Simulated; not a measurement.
Input for (CsSnBr3)4/(CsCaBr3)4 cubic perovskite (001) superlattice on CsSnBr3 (CsSnBr3 and CsCaBr3 held in this type, which need not be the stable form; untilted and non-polar, as the cell's symmetry holds it, where a distortion can lie lower):

Input:
```yaml
crystal:
  lattice:
    - [5.89, 0.0, 0.0]
    - [0.0, 5.89, 0.0]
    - [0.0, 0.0, 46.304]
  atoms:
    - { symbol: Cs, position: [0.0, 0.0, 0.0] }
    - { symbol: Br, position: [0.5, 0.5, 0.0] }
    - { symbol: Sn, position: [0.5, 0.5, 0.0636014] }
    - { symbol: Br, position: [0.5, 0.0, 0.0636014] }
    - { symbol: Br, position: [0.0, 0.5, 0.0636014] }
    - { symbol: Cs, position: [0.0, 0.0, 0.1272028] }
    - { symbol: Br, position: [0.5, 0.5, 0.1272028] }
    - { symbol: Sn, position: [0.5, 0.5, 0.1908043] }
    - { symbol: Br, position: [0.5, 0.0, 0.1908043] }
    - { symbol: Br, position: [0.0, 0.5, 0.1908043] }
    - { symbol: Cs, position: [0.0, 0.0, 0.2544057] }
    - { symbol: Br, position: [0.5, 0.5, 0.2544057] }
    - { symbol: Sn, position: [0.5, 0.5, 0.3180071] }
    - { symbol: Br, position: [0.5, 0.0, 0.3180071] }
    - { symbol: Br, position: [0.0, 0.5, 0.3180071] }
    - { symbol: Cs, position: [0.0, 0.0, 0.3816085] }
    - { symbol: Br, position: [0.5, 0.5, 0.3816085] }
    - { symbol: Sn, position: [0.5, 0.5, 0.4452099] }
    - { symbol: Br, position: [0.5, 0.0, 0.4452099] }
    - { symbol: Br, position: [0.0, 0.5, 0.4452099] }
    - { symbol: Cs, position: [0.0, 0.0, 0.5088113] }
    - { symbol: Br, position: [0.5, 0.5, 0.5088113] }
    - { symbol: Ca, position: [0.5, 0.5, 0.5702099] }
    - { symbol: Br, position: [0.5, 0.0, 0.5702099] }
    - { symbol: Br, position: [0.0, 0.5, 0.5702099] }
    - { symbol: Cs, position: [0.0, 0.0, 0.6316085] }
    - { symbol: Br, position: [0.5, 0.5, 0.6316085] }
    - { symbol: Ca, position: [0.5, 0.5, 0.6930071] }
    - { symbol: Br, position: [0.5, 0.0, 0.6930071] }
    - { symbol: Br, position: [0.0, 0.5, 0.6930071] }
    - { symbol: Cs, position: [0.0, 0.0, 0.7544057] }
    - { symbol: Br, position: [0.5, 0.5, 0.7544057] }
    - { symbol: Ca, position: [0.5, 0.5, 0.8158043] }
    - { symbol: Br, position: [0.5, 0.0, 0.8158043] }
    - { symbol: Br, position: [0.0, 0.5, 0.8158043] }
    - { symbol: Cs, position: [0.0, 0.0, 0.8772028] }
    - { symbol: Br, position: [0.5, 0.5, 0.8772028] }
    - { symbol: Ca, position: [0.5, 0.5, 0.9386014] }
    - { symbol: Br, position: [0.5, 0.0, 0.9386014] }
    - { symbol: Br, position: [0.0, 0.5, 0.9386014] }
basis:
  ecutwfc: 420
  ecutrho_ratio: 4
  xc_grid: 2
kpoints:
  mp_grid: { grid: [5, 5, 1] }
hamiltonian:
  xc: pbe
  dispersion: none
  pseudopotentials: { kind: paw }
scf:
  n_extra_bands: 23
  occupations: { method: fermi_dirac, width: 0.01 }
output:
  forces: true
  stress: true
  eigenstates:
    kpoints:
      - [0, 0, 0]
      - [0, 0, 0.5]
      - [0.5, 0.5, 0]
      - [0.5, 0, 0]
      - [0, 0.5, 0]
    e_range: [-4.0, 6.0]
    localisation: true
relax:
  f_tol: 0.02
  max_steps: 60
  cell: { fix: [a, b, angles], stress_tol: 0.08 }
```

Calculation: PBE (plane waves to 420 eV, PAW). Scalar-relativistic, without spin–orbit coupling. Its k-point mesh 5×5×1, Fermi–Dirac width 0.01 eV.

Problem. Write the closing report of this run, without the band table and long remarks, to eight decimals at most.

Solution. 
```
SCF converged after 4 iterations
Free energy (F): -143591.471585 eV
Harris-Foulkes:  -143591.471585 eV  (|F-HF|=5.53e-10)
Internal energy: -143591.471585 eV  (E = F + TS)
E sigma→0 (E₀):  -143591.471585 eV
Fermi energy:    4.139930 eV
--- Per-component energies (eV) ---
  E_band       = -2414.360685
  E_kinetic    = 6180.939601
  E_local      = -18849.961116  (includes V_loc(G=0)·N_el)
  E_nonlocal   = 2046.823464
  E_hartree    = 7435.575327
  E_xc         = -9828.684567
  E_vxc        = -4571.546992  (∫ρ·V_xc dr)
  E_paw        = -114411.961747  (= ΣΔE_a)
  E_vpaw       = -2091.767214  (= ΣTr[D̂ρ^β])
  E_aug_tail   = -0.000040  (compensation charges beyond the density's cutoff)
  E_ewald      = -16164.202505
  E_smearing   = 0.000000  (= −TS)
  E_closure    = 0.000000  (closes the sum)
  Σ components = -143591.471585   (vs F -143591.471585, Δ=0.00e0)
--- Forces (eV/Å), atoms counted from 1 ---
  atom   1  Cs     0.00000000     0.00000000    -0.00181300
  atom   2  Br     0.00000000     0.00000000    -0.00886784
  atom   3  Sn     0.00000000     0.00000000     0.00319017
  atom   4  Br     0.00000000     0.00000000     0.00520933
  atom   5  Br     0.00000000     0.00000000     0.00520933
  atom   6  Cs     0.00000000     0.00000000    -0.00673657
  atom   7  Br     0.00000000     0.00000000     0.00227602
  atom   8  Sn     0.00000000     0.00000000     0.00068237
  atom   9  Br     0.00000000     0.00000000     0.00134112
  atom  10  Br     0.00000000     0.00000000     0.00134112
  atom  11  Cs    0.00000000    0.00000000     0.00000000
  atom  12  Br     0.00000000    0.00000000     0.00000000
  atom  13  Sn     0.00000000     0.00000000    -0.00068237
  atom  14  Br     0.00000000     0.00000000    -0.00134112
  atom  15  Br     0.00000000     0.00000000    -0.00134112
  atom  16  Cs     0.00000000     0.00000000     0.00673657
  atom  17  Br     0.00000000     0.00000000    -0.00227602
  atom  18  Sn     0.00000000     0.00000000    -0.00319017
  atom  19  Br     0.00000000     0.00000000    -0.00520933
  atom  20  Br     0.00000000     0.00000000    -0.00520933
  atom  21  Cs     0.00000000     0.00000000     0.00181300
  atom  22  Br     0.00000000     0.00000000     0.00886784
  atom  23  Ca     0.00000000     0.00000000    -0.00236445
  atom  24  Br     0.00000000     0.00000000    -0.00050831
  atom  25  Br     0.00000000     0.00000000    -0.00050831
  atom  26  Cs     0.00000000     0.00000000    -0.00046159
  atom  27  Br     0.00000000     0.00000000     0.00457736
  atom  28  Ca     0.00000000     0.00000000    -0.00187227
  atom  29  Br     0.00000000     0.00000000    -0.00022332
  atom  30  Br     0.00000000     0.00000000    -0.00022332
  atom  31  Cs     0.00000000     0.00000000     0.00000000
  atom  32  Br     0.00000000     0.00000000     0.00000000
  atom  33  Ca     0.00000000     0.00000000     0.00187227
  atom  34  Br     0.00000000     0.00000000     0.00022332
  atom  35  Br     0.00000000     0.00000000     0.00022332
  atom  36  Cs     0.00000000     0.00000000     0.00046159
  atom  37  Br     0.00000000     0.00000000    -0.00457736
  atom  38  Ca     0.00000000     0.00000000     0.00236445
  atom  39  Br     0.00000000     0.00000000     0.00050831
  atom  40  Br     0.00000000     0.00000000     0.00050831
  max |Σ_I F_I| component: 1.19e-18 eV/Å
--- Stress (GPa, compression-positive) ---
       -0.446715       0.000000       0.000000
        0.000000      -0.446715       0.000000
        0.000000       0.000000      -0.000917
  P = ⅓ Tr σ = -0.2981 GPa (-2.981 kbar)
--- Relaxed structure (3 steps of the walk, 3 accepted, 1 SCFs on fresh bases) ---
  F+E_penalty+E_count = -143591.47158478 eV   max|allowed force component| = 8.868e-3 eV/Å   (the final SCF, on the basis selected at the relaxed cell)
  cell:  # Å, volume = 1613.3887 Å³
    - [5.89, 0.0, 0.0]
    - [0.0, 5.89, 0.0]
    - [0.0, 0.0, 46.50593920]
  atoms:
    - { symbol: Cs, position: [0.0, 0.0, 0.00048809] }
    - { symbol: Br, position: [0.5, 0.5, 0.00047375] }
    - { symbol: Sn, position: [0.5, 0.5, 0.06442580] }
    - { symbol: Br, position: [0.5, 0.0, 0.06413779] }
    - { symbol: Br, position: [0.0, 0.5, 0.06413779] }
    - { symbol: Cs, position: [0.0, 0.0, 0.12751352] }
    - { symbol: Br, position: [0.5, 0.5, 0.12761439] }
    - { symbol: Sn, position: [0.5, 0.5, 0.19104244] }
    - { symbol: Br, position: [0.5, 0.0, 0.19098740] }
    - { symbol: Br, position: [0.0, 0.5, 0.19098740] }
    - { symbol: Cs, position: [0.0, 0.0, 0.25440567] }
    - { symbol: Br, position: [0.5, 0.5, 0.25440567] }
    - { symbol: Sn, position: [0.5, 0.5, 0.31776890] }
    - { symbol: Br, position: [0.5, 0.0, 0.31782394] }
    - { symbol: Br, position: [0.0, 0.5, 0.31782394] }
    - { symbol: Cs, position: [0.0, 0.0, 0.38129782] }
    - { symbol: Br, position: [0.5, 0.5, 0.38119695] }
    - { symbol: Sn, position: [0.5, 0.5, 0.44438554] }
    - { symbol: Br, position: [0.5, 0.0, 0.44467355] }
    - { symbol: Br, position: [0.0, 0.5, 0.44467355] }
    - { symbol: Cs, position: [0.0, 0.0, 0.50832325] }
    - { symbol: Br, position: [0.5, 0.5, 0.50833759] }
    - { symbol: Ca, position: [0.5, 0.5, 0.56992689] }
    - { symbol: Br, position: [0.5, 0.0, 0.56986100] }
    - { symbol: Br, position: [0.0, 0.5, 0.56986100] }
    - { symbol: Cs, position: [0.0, 0.0, 0.63142099] }
    - { symbol: Br, position: [0.5, 0.5, 0.63141560] }
    - { symbol: Ca, position: [0.5, 0.5, 0.69291847] }
    - { symbol: Br, position: [0.5, 0.0, 0.69291977] }
    - { symbol: Br, position: [0.0, 0.5, 0.69291977] }
    - { symbol: Cs, position: [0.0, 0.0, 0.75440567] }
    - { symbol: Br, position: [0.5, 0.5, 0.75440567] }
    - { symbol: Ca, position: [0.5, 0.5, 0.81589287] }
    - { symbol: Br, position: [0.5, 0.0, 0.81589157] }
    - { symbol: Br, position: [0.0, 0.5, 0.81589157] }
    - { symbol: Cs, position: [0.0, 0.0, 0.87739035] }
    - { symbol: Br, position: [0.5, 0.5, 0.87739574] }
    - { symbol: Ca, position: [0.5, 0.5, 0.93888445] }
    - { symbol: Br, position: [0.5, 0.0, 0.93895034] }
    - { symbol: Br, position: [0.0, 0.5, 0.93895034] }
```

Cost: roughly 15 core-minutes.
